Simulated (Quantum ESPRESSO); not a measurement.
## Worked example: self-consistent single point of SbPb (Fm-3m, 2 atoms in the cell) in Quantum ESPRESSO

Method of the run: LDA (PW92), PseudoDojo standard norm-conserving (LDA) pseudopotentials (plane waves; Quantum ESPRESSO 7.5).

The input file:

```fortran
&CONTROL
 calculation = 'scf'
 outdir = './work'
 pseudo_dir = './'
 tprnfor = .true.
 tstress = .true.
/
&SYSTEM
 ibrav = 2
 A = 6.30352200
 nat = 2
 ntyp = 2
 ecutwfc = 85
 occupations = 'smearing'
 smearing = 'gauss'
 degauss = 0.0073499
/
&ELECTRONS
 conv_thr = 1.0d-10
 mixing_beta = 0.3
/
ATOMIC_SPECIES
Sb   121.7600  Sb.upf
Pb   207.2000  Pb.upf
ATOMIC_POSITIONS {crystal}
Sb    0.50000000    0.50000000    0.50000000
Pb    0.00000000    0.00000000    0.00000000
K_POINTS {automatic}
5 5 5  0 0 0
```

Output (repeated stretches shortened):

```
     G-vector sticks info
     --------------------
     sticks:   dense  smooth     PW     G-vecs:    dense   smooth      PW
     Sum        1663    1663    475                44735    44735    6855

     bravais-lattice index     =            2
     lattice parameter (alat)  =      11.9119  a.u.
     unit-cell volume          =     422.5581 (a.u.)^3
     number of atoms/cell      =            2
     number of atomic types    =            2
     number of electrons       =        29.00
     number of Kohn-Sham states=           19
     kinetic-energy cutoff     =      85.0000  Ry
     charge density cutoff     =     340.0000  Ry
     scf convergence threshold =      1.0E-10
     mixing beta               =       0.3000
     number of iterations used =            8  plain     mixing
     Exchange-correlation= SLA  PW   NOGX NOGC
                           (   1   4   0   0   0   0   0)

     crystal axes: (cart. coord. in units of alat)
               a(1) = (  -0.500000   0.000000   0.500000 )
               a(2) = (   0.000000   0.500000   0.500000 )
               a(3) = (  -0.500000   0.500000   0.000000 )

     reciprocal axes: (cart. coord. in units 2 pi/alat)
               b(1) = ( -1.000000 -1.000000  1.000000 )
               b(2) = (  1.000000  1.000000  1.000000 )
               b(3) = ( -1.000000  1.000000 -1.000000 )

     ./Sb.upf
     Pseudo is Norm-conserving + core correction, Zval = 15.0
     Using radial grid of 1418 points,  6 beta functions with:

     ./Pb.upf
     Pseudo is Norm-conserving + core correction, Zval = 14.0
     Using radial grid of 1638 points,  6 beta functions with:

     atomic species   valence    mass     pseudopotential
     Sb               15.00   121.76000     Sb( 1.00)
     Pb               14.00   207.20000     Pb( 1.00)

     48 Sym. Ops., with inversion, found

   Cartesian axes

     site n.     atom                  positions (alat units)
         1        Sb     tau(   1) = (  -0.5000000   0.5000000   0.5000000  )
         2        Pb     tau(   2) = (   0.0000000   0.0000000   0.0000000  )

     number of k points=    10  Gaussian smearing, width (Ry)=  0.0073
                       cart. coord. in units 2pi/alat
        k(    1) = (   0.0000000   0.0000000   0.0000000), wk =   0.0160000
        k(    2) = (  -0.2000000   0.2000000  -0.2000000), wk =   0.1280000
        k(    3) = (  -0.4000000   0.4000000  -0.4000000), wk =   0.1280000
   [... 7 lines left out ...]

     Dense  grid:    44735 G-vectors     FFT dimensions: (  50,  50,  50)

     Initial potential from superposition of free atoms

     starting charge      28.9979, renormalised to      29.0000

     Self-consistent Calculation

     iteration #  1     ecut=    85.00 Ry     beta= 0.30
     Davidson diagonalization with overlap
     ethr =  1.00E-02,  avg # of iterations =  3.4

     Threshold (ethr) on eigenvalues was too large:
     Diagonalizing with lowered threshold

     Davidson diagonalization with overlap
     ethr =  3.24E-05,  avg # of iterations =  5.3

     total energy              =    -321.91913146 Ry
     estimated scf accuracy    <       0.00935986 Ry

     iteration #  2     ecut=    85.00 Ry     beta= 0.30
     Davidson diagonalization with overlap
     ethr =  3.23E-05,  avg # of iterations =  1.1

     total energy              =    -321.91900567 Ry
     estimated scf accuracy    <       0.00245208 Ry

     iteration #  3     ecut=    85.00 Ry     beta= 0.30
     Davidson diagonalization with overlap
     ethr =  8.46E-06,  avg # of iterations =  2.0

     total energy              =    -321.91920798 Ry
     estimated scf accuracy    <       0.00037682 Ry

   [... 5 blocks of this kind left out ...]

     iteration #  9     ecut=    85.00 Ry     beta= 0.30
     Davidson diagonalization with overlap
     ethr =  1.92E-11,  avg # of iterations =  2.1

     total energy              =    -321.91922369 Ry
     estimated scf accuracy    <          2.4E-10 Ry

     iteration # 10     ecut=    85.00 Ry     beta= 0.30
     Davidson diagonalization with overlap
     ethr =  8.19E-13,  avg # of iterations =  2.3

     End of self-consistent calculation

          k = 0.0000 0.0000 0.0000 (  5601 PWs)   bands (ev):

   -18.8922 -18.8922 -18.8809 -18.8809 -18.8809  -7.0029  -7.0029  -6.9817
    -6.9817  -6.9817  -2.0506   5.4835   9.0293   9.0293   9.0293  14.2303
    14.2303  14.2303  15.6318

          k =-0.2000 0.2000-0.2000 (  5612 PWs)   bands (ev):

   -18.8917 -18.8917 -18.8805 -18.8801 -18.8801  -7.0111  -7.0111  -6.9812
    -6.9749  -6.9749  -1.6215   4.0189   9.1553   9.1553   9.7080  12.7558
    12.8634  12.8634  15.4779

   [... 8 blocks of this kind left out ...]

     the Fermi energy is     9.7307 ev

!    total energy              =    -321.91922369 Ry
     estimated scf accuracy    <          2.1E-11 Ry
     smearing contrib. (-TS)   =      -0.00077073 Ry
     internal energy E=F+TS    =    -321.91845295 Ry

     The total energy is F=E-TS. E is the sum of the following terms:
     one-electron contribution =    -109.18445375 Ry
     hartree contribution      =      71.88608485 Ry
     xc contribution           =     -84.15595232 Ry
     ewald contribution        =    -200.46413173 Ry

     convergence has been achieved in  10 iterations

     Forces acting on atoms (cartesian axes, Ry/au):

     atom    1 type  1   force =     0.00000000    0.00000000    0.00000000
     atom    2 type  2   force =     0.00000000   -0.00000000    0.00000000

     Total force =     0.000000     Total SCF correction =     0.000000

          total   stress  (Ry/bohr**3)                   (kbar)     P=      -22.46
  -0.00015266  -0.00000000  -0.00000000          -22.46       -0.00       -0.00
  -0.00000000  -0.00015266  -0.00000000           -0.00      -22.46       -0.00
  -0.00000000  -0.00000000  -0.00015266           -0.00       -0.00      -22.46

   JOB DONE.
```

The run converged in 10 iterations.

The starting cell comes from a database of computed structures (which also holds hypothetical and non-ambient phases and stackings), without a prior relaxation at this level. Its lattice was rescaled by up to half a per cent.
